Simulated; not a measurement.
Reference: BaSnO$_{3}$ (Pm-3m), PBEsol, rigid bands (plane waves, PAW, scalar-relativistic); axes and stresses refer to this cell.

```yaml
crystal:
  lattice:
    - [4.12190, 0.00000, 0.00000]
    - [0.00000, 4.12190, 0.00000]
    - [0.00000, 0.00000, 4.12190]
  atoms:
    - { symbol: Ba, position: [0.50000, 0.50000, 0.50000] }
    - { symbol: Sn, position: [0.00000, 0.00000, 0.00000] }
    - { symbol: O, position: [0.00000, 0.50000, 0.00000] }
    - { symbol: O, position: [0.50000, 0.00000, 0.00000] }
    - { symbol: O, position: [0.00000, 0.00000, 0.50000] }
```

hole conductivity mass: 1.91 mₑ
band gap: 0.86 eV
Seebeck coefficient, n-type 1e19 cm⁻³: -100 μV/K

### Question
Change: functional PBE, cell relaxed with it. What happens to hole conductivity mass, band gap, Seebeck coefficient, n-type 1e19 cm⁻³?

### Answer
hole conductivity mass increases to 2.0 mₑ; band gap drops to 0.48 eV; Seebeck coefficient, n-type 1e19 cm⁻³ falls in size to -87 μV/K.

### Question
Change: functional r2SCAN on the same cell. What happens to hole conductivity mass, band gap, Seebeck coefficient, n-type 1e19 cm⁻³?

### Answer
hole conductivity mass moves little, to 1.93 mₑ; band gap rises to 1.65 eV; Seebeck coefficient, n-type 1e19 cm⁻³ grows in size to -117 μV/K.

Masses are for dilute carriers at 300 K, harmonic means over directions unless an axis is named. Seebeck coefficients are for the stated density at 300 K, with one relaxation time for all states and whether or not that doping can be reached. Spin-orbit coupling is left out unless a row names it.
